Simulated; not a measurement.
**ZrC, response to strain**

Start from ZrC in the rock salt structure (space group Fm-3m, No. 225; a = 4.709 Å; relaxed with 0.1 eV smearing). Axes: x, y, z lie along the cube axes.

Strains are applied to the cell and any free atomic positions relax; under biaxial strain the out-of-plane vector relaxes too.

All numbers come from PBE, no spin-orbit coupling.

```tsv
biaxial strain, plane normal [001], relaxed out of plane (%)	out-of-plane strain (%)
0	0.00
0.5	-0.22
1	?
1.5	-0.66
2	-0.87
2.5	-1.08
3	-1.28
```

**Question.** Fit ε⊥ = −νε + γε² (strains in %) to the rows shown and predict the withheld row.

**Answer.** Least squares on the printed values gives ν = 0.45 (the biaxial Poisson response) and γ = 0.008 (largest residual 0.00 %); this predicts -0.44 %, and the run gives -0.44 %, in agreement.

No phonon test of stability was made. All final runs are without spin polarisation.
